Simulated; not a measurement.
**SiS2: pressure series**

The parent structure is SiS2 (space group Ibam, No. 72; a = 6.3657 Å, b = 11.1269 Å, c = 5.5927 Å; made of chains).

Cell and atoms are relaxed at each pressure.

Computed with PBE, scalar-relativistic without spin-orbit coupling.

Before the change:

The band gap is 3.10 eV.

**Question.** The aim is a band gap between 2.55 eV and 2.70 eV. Which of these changes reaches it?
A. pressure 22.5 GPa
B. pressure 2.1 GPa
C. pressure 9 GPa

**Answer.** B, pressure 2.1 GPa. It gives 2.61 eV; pressure 9 GPa gives 2.14 eV; pressure 22.5 GPa gives 1.26 eV. Changes not listed may reach it too

Already at 2.1 GPa the axis ratio c/a lies over 15 % from the base's, so all the cells under load are far from the starting form. Load acts through the strain it causes; cell and atoms are relaxed under it. Whether these cells are dynamically stable was not tested. Competing high-pressure phases were not computed. No dispersion term is included, though dispersion helps to hold the chains together, so the cell without load comes out far too wide between the chains. The first 2.1 GPa largely close this excess space, so the change of the gap at low pressure is not that of the real crystal.
